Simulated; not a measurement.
A structure of Zr-slab on WSe2 (a run towards one local minimum of the spacing) (WSe2 trigonal-prismatic (1H); facing atoms over hollows or bridges; layers strained to one cell) off equilibrium:

```yaml
crystal:
  lattice:
    - [3.28548, 0.00000, 0.00000]
    - [-1.64274, 2.84531, 0.00000]
    - [0.00000, 0.00000, 31.94000]
  atoms:
    - { symbol: Se, position: [0.66667, 0.33333, 0.28178] }
    - { symbol: W, position: [0.33333, 0.66667, 0.33438] }
    - { symbol: Se, position: [0.66667, 0.33333, 0.38698] }
    - { symbol: Zr, position: [0.33333, 0.66667, 0.47777] }
    - { symbol: Zr, position: [0.66667, 0.33333, 0.55792] }
    - { symbol: Zr, position: [0.33333, 0.66667, 0.63807] }
    - { symbol: Zr, position: [0.66667, 0.33333, 0.71822] }
```

The numbers are results of PBE+D3(BJ) (plane waves to 420 eV, PAW), not measurements. Scalar-relativistic, without spin–orbit coupling. Its k-point mesh 15×15×1, Fermi–Dirac width 0.05 eV. A dipole correction is on.

Task: What forces act on the atoms (eV/Å, in the order given)?

Result: 
| atom | Fx | Fy | Fz |
|---|---|---|---|
| Se1 | 0.000 | 0.000 | -0.173 |
| W2 | 0.000 | 0.000 | -0.149 |
| Se3 | 0.000 | 0.000 | 0.926 |
| Zr4 | 0.000 | 0.000 | 0.056 |
| Zr5 | 0.000 | 0.000 | -0.589 |
| Zr6 | 0.000 | 0.000 | 0.583 |
| Zr7 | 0.000 | 0.000 | -0.654 |
